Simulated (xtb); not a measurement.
xtb 6.7.1, GFN1-xTB: trans-1,3,3,3-tetrafluoropropene (F/C=C/C(F)(F)F), 9 atoms. The geometry is a generated start, not checked to be a minimum at this level.

run flags: --grad
method: GFN1-xTB
--acc: 1 (default)
--etemp (K): 300 (default)
basis functions: 32
valence electrons: 42

```xyz
9

F      2.5794    -0.0212     0.0498
C      1.3203     0.3363    -0.1562
C      0.3137    -0.4251     0.2362
C     -1.1121    -0.0432     0.0033
F     -1.7533    -0.9508    -0.7491
F     -1.7971     0.0454     1.1531
F     -1.2455     1.1351    -0.6177
H      1.2321     1.2876    -0.6654
H      0.4624    -1.3642     0.7460
```

One run each on 1 thread. Values of broydamp tried: 0.02, 0.05, 0.1, 0.2, 0.4 (default), 0.6, 0.8, 1.

### Question
Predict the course of the SCC iterations along this series.

### Answer
Fewest SCC iterations, within one of each other: 0.4 (default) with 10, 0.6 with 10, 0.8 with 10, 1 with 11. The count rises to 20 at 0.02. All converge to one solution.

```
broydamp       SCC iterations            end
-------------  --------------  -------------
0.02                       20  same solution
0.05                       18  same solution
0.1                        15  same solution
0.2                        14  same solution
0.4 (default)              10  same solution
0.6                        10  same solution
0.8                        10  same solution
1                          11  same solution
```
